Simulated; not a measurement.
We consider rutile NiF2, described by rVV10 (PAW).

Run with plane-wave cutoff 520 eV, 8×8×12 k mesh (along the axes of the cell as run), Fermi–Dirac smearing 0.01 eV, spin-polarised with parallel moments, scalar-relativistic PAW data made under PBE.

Energies at three volumes about the minimum:

```json
[
 {"V (Å³/atom)": "11.238", "E − E_lowest (meV/atom)": "1.72"},
 {"V (Å³/atom)": "11.468", "E − E_lowest (meV/atom)": "0.00"},
 {"V (Å³/atom)": "11.697", "E − E_lowest (meV/atom)": "1.57"}
]
```

Question: Fit a parabola by hand: where is the minimum, and what is the bulk modulus?

Answer: Slopes: (0.00 − 1.72)/(11.468 − 11.238) = -7.478 and (1.57 − 0.00)/(11.697 − 11.468) = 6.856 meV/Å³. Curvature E″ = 2 × (6.856 − (-7.478))/(11.697 − 11.238) = 62.458 meV/Å⁶. From the middle of the first interval, the slope vanishes at V0 = 11.3530 − (-7.478)/62.458 = 11.473 Å³/atom. B = V0 E″ = 11.473 × 62.458 meV/Å³ × 0.1602 GPa per meV/Å³ = 115 GPa. The full Birch–Murnaghan fit to all volumes gives V0 = 11.468 Å³/atom and B0 = 115 GPa.

Shape and atoms are relaxed at each volume.

Note: the magnetic order was assumed, not searched for or taken from measurement; without U or exact exchange, gaps and moments of open d shells tend to come out too small; the bulk modulus comes from volumes at which shape and atoms were relaxed.
